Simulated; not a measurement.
The parent structure is ZrO2 (space group P4_2/nmc, No. 137; a = 3.621 Å, c = 5.284 Å). Axes: x, y, z lie along a, b, c of the conventional cell.

(Cell as relaxed with PBE.)

Levels (PAW, earlier PAW set): PBE (420 eV, no SOC); PBEsol (420 eV, scalar-relativistic without spin-orbit coupling).

Each level relaxes its own structure.

```csv
base,PBE,PBEsol
volume per atom,11.55 Å³,11.09 Å³
lattice parameter a,3.621 Å,3.584 Å
band gap,4.04 eV,4.00 eV
```

Modification: uniaxial stress, 2 GPa tension along z, with the cell and atoms free to relax against it.

| quantity | PBE | PBEsol |
|---|---|---|
| shift of the gap caused by the change | +0.05 eV | … |
| smallest direct gap | 4.16 eV | … |
| secant Young's modulus along z | 230 GPa | … |

**Question.** What does PBEsol give?

**Answer.** 
- shift of the gap caused by the change, PBEsol: +0.05 eV
- smallest direct gap, PBEsol: 4.14 eV
- secant Young's modulus along z, PBEsol: 280 GPa

PBE's smallest direct gap lies 0.02 eV above PBEsol's; PBE's secant Young's modulus along z lies clearly below PBEsol's; the two agree on the shift of the gap caused by the change. Neither level is exact; PBEsol is the comparison here, not a measurement.

Load acts through the strain it causes; cell and atoms are relaxed under it. Stability under load was not tested beyond the relaxation. This is not the structure that ZrO2 has at room temperature and ambient pressure.
